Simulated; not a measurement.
SnSe2: response to strain

Start from SnSe₂ in the CdI2 type structure (space group P-3m1, No. 164; a = 3.840 Å, c = 6.004 Å; layered, stacked along the Cartesian z axis). Axes: x lies along a and z along c of the hexagonal cell.

Strains are applied to the cell and any free atomic positions relax; under biaxial strain the out-of-plane vector relaxes too; under stress the whole cell relaxes.

Calculations: DFT with PBE-D3(BJ), PAW potentials and a 420 eV plane-wave cutoff, no spin-orbit coupling, earlier PAW set.

| case | band gap | gap character | volume per atom |
|---|---|---|---|
| base | 0.36 eV | indirect, K–Γ (79 % along) → k = (0, 0.400, 1/3) in the run's primitive reciprocal basis | 25.56 Å³ |
| biaxial strain −4.57 %, plane normal [001], relaxed out of plane | 0.26 eV | indirect, k = (0, 0.100, 0.167) in the run's primitive reciprocal basis → L–M (17 % along) | 24.27 Å³ |
| isotropic strain −2.36 % | 0.20 eV | indirect, K–Γ (79 % along) → k = (0, 0.400, 1/3) in the run's primitive reciprocal basis | 23.79 Å³ |
| uniaxial strain ε_xx = −1.13 % | 0.35 eV | indirect, Γ–C (21 % along) → k = (0.400, 0, -1/3) in the run's primitive reciprocal basis | 25.27 Å³ |
| uniaxial strain ε_yy = +1.23 % | 0.34 eV | indirect, Γ–C (21 % along) → k = (0.400, 0, -1/3) in the run's primitive reciprocal basis | 25.88 Å³ |
| uniaxial stress, 1 GPa tension along x | 0.25 eV | indirect, Γ–C (21 % along) → k = (0, 0.400, 1/3) in the run's primitive reciprocal basis | 25.66 Å³ |

Beyond what the load breaks, stability against distortions was not tested. A zero or small gap of SnSe2 under biaxial strain −4.57 %, plane normal [001], relaxed out of plane, SnSe2 under isotropic strain −2.36 % and SnSe2 under uniaxial stress, 1 GPa tension along x can be the functional's error rather than a property of the material. Labels are those of the standard path for the cell's own space group.
